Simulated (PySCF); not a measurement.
PySCF 2.14.0, PBE0/def2-svpd, df: Al2(mu-Me)2(H)4 ([CH3][AlH2].[CH3][AlH2]), 14 atoms. The geometry is a generated start, not checked to be a minimum at this level.

```
Item                                           Value
-------------------------------  -------------------
task                             energy and gradient
method                                          pbe0
basis                                      def2-svpd
two-electron scheme                  density fitting
mol.max_memory                               7000 MB
mf.init_guess                        minao (default)
mf.DIIS                              CDIIS (default)
mf.diis_space                            8 (default)
mf.conv_tol                          1e-09 (default)
basis functions (reference run)                  168
grid points (reference run)                  1073024
```

```xyz
14

Al     1.2806    -0.0142     0.3606
Al    -1.2941     0.0120     0.3350
C      0.0346     1.6531    -0.2089
H      0.8857     2.3198     0.0136
H     -0.8440     2.2790     0.0329
H      0.0235     1.5758    -1.3160
H      1.6666    -0.0365     1.8611
H      2.4154    -0.0512    -0.7008
C     -0.0327    -1.6564    -0.2022
H     -0.8891    -2.3302    -0.0277
H      0.8356    -2.2816     0.0758
H      0.0294    -1.5607    -1.3042
H     -1.7028     0.0554     1.8285
H     -2.4086     0.0358    -0.7475
```

The reference run has mf.grids.level = 8; it is not itself proven converged. One run each, on a shared machine, so no times are given.

Measured:

```
setting                       grid points  energy against the reference  difference in forces (largest component)
----------------------------  -----------  ----------------------------  ----------------------------------------
the reference                     1073024                             —                                         —
mf.grids.level = 6                 600616          under 0.001 meV/atom                               0.026 meV/Å
mf.grids.level = 5                 407456          under 0.001 meV/atom                               0.069 meV/Å
mf.grids.level = 4                 271680              +0.0010 meV/atom                                0.10 meV/Å
mf.grids.level = 3 (default)       164680              −0.0033 meV/atom                                0.33 meV/Å
mf.grids.level = 2                  99920               +0.012 meV/atom                                0.87 meV/Å
mf.grids.level = 1                  47784               −0.044 meV/atom                                 1.7 meV/Å
```

Problem. How far does the result lie from the reference with mf.grids.level = 0?

Solution. grid points: 11624; energy against the reference: +150 meV/atom; difference in forces (largest component): 76 meV/Å. Total energies are compared; such shifts often cancel in part in energy differences. The gradients leave out the derivatives of the grid weights.
